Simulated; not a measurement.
# What x(La) = 0.375, 8 atoms, Pm does to Sc

Consider Sc in the hcp (Mg type) structure (space group P6_3/mmc, No. 194; a = 3.319 Å, c = 5.166 Å).

The other end (x = 1) is La in the same simple hcp structure (space group P6_3/mmc, No. 194), not its stable double-hcp form: 37.63 Å³/atom, gap zero. The mixing energy is relative to hcp Sc and this hcp La.

Modification: La replaces 37.5 % of the Sc, ordered in a cell of 8 atoms (starting symmetry Pm) and fully relaxed.

The values are results of plane-wave PAW DFT at the PBE level (unnamed code 420 eV), no spin-orbit coupling, not measurements. Settings: 8×13×5 k-points, 0.05 eV Fermi–Dirac smearing, for the changed cell.

| quantity | base | changed | shift |
|---|---|---|---|
| volume per atom | 24.65 Å³ | 29.06 Å³ | +4.41 Å³ |
| shortest interatomic distance | 3.216 Å | 3.177 Å | -0.039 Å |
| band gap | zero | zero | – |
| mixing energy (to 0.01 eV only: unlike meshes or grids) | – | +0.06 eV/atom | – |

Each cell is one ordered arrangement of few atoms, which overstates ordering effects compared with a random alloy. Whether these cells are dynamically stable was not tested. The final runs are not spin-polarised.
